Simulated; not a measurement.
# CsPbBr3, element substitutions

The parent structure is CsPbBr₃ in the cubic perovskite structure (space group Pm-3m, No. 221; a = 5.8721 Å).

Each row replaces one element on all its sites; cell and atoms are relaxed.

Levels (PAW): PBEsol (420 eV, no spin-orbit coupling); r2SCAN (500 eV, no SOC).

Band gaps by level, all at the geometries relaxed with PBEsol:

| case | PBEsol | r2SCAN |
|---|---|---|
| base | 1.43 eV | 1.89 eV |
| Cs → Na | 1.40 eV | 1.86 eV |
| Pb → Sb | zero | zero |
| Pb → Os | zero | zero |

Other magnetic orders, which the real material may have, were not ruled out. Single points use the geometry relaxed with PBEsol. With Pb present, leaving out spin-orbit coupling can change the band edges. Whether these cells are dynamically stable was not tested. As relaxed here, NaPbBr3, CsSbBr3 and CsOsBr3 are hypothetical phases, not in the database extracts checked. No Hubbard U is applied, and correlation can decide whether such a compound is a metal. Spin-polarised in the final run: PBEsol CsOsBr3 and r2SCAN CsOsBr3; the other runs are not. An odd electron count without spin: CsSbBr3. Many cubic perovskites are stable only at high temperature; tilts and polar distortions were not tested. This is not the structure that CsPbBr3 has at room temperature and ambient pressure.
